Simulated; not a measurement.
The structure below was relaxed with DFT with PBE-D3(BJ), PAW potentials and a 420 eV plane-wave cutoff, spin-orbit coupling left out.

```xyz
3
Lattice="3.0348 0.0000 0.0000 -1.5174 2.6282 0.0000 0.0000 0.0000 4.6563" Properties=species:S:1:pos:R:3 pbc="T T T"
W      0.0000     1.7521     1.1400
C      0.0000     0.0000     2.3281
W      1.5174     0.8761     3.5163
```

**Question.** Find the space group and the Wyckoff positions.

**Answer.** Space group P-3m1 (No. 164); a = 3.0348 Å, b = 3.0348 Å, c = 4.6563 Å, α = 90.00°, β = 90.00°, γ = 120.00°

```
atom  site  symmetry       x       y       z
----  ----  --------  ------  ------  ------
W       2d       3m.  0.3333  0.6667  0.2448
C       1b      -3m.  0.0000  0.0000  0.5000
```

**Question.** Describe the coordination.

**Answer.** The crystal has 3 atoms in its conventional cell. Lattice parameters: a = b = 3.035 Å, c = 4.656 Å, α = β = 90.00°, γ = 120.00°. W sees 3 C at 2.117 Å and 12 W at 2.875–3.035 Å. C is surrounded by 6 W at 2.117 Å (octahedral). (Neighbours: up to the widest gap in distance over summed covalent radii, below 1.35, at either atom; cation-cation and far metal-metal contacts left out.)

Relaxations can't break the symmetry they start with, and stability was not tested.
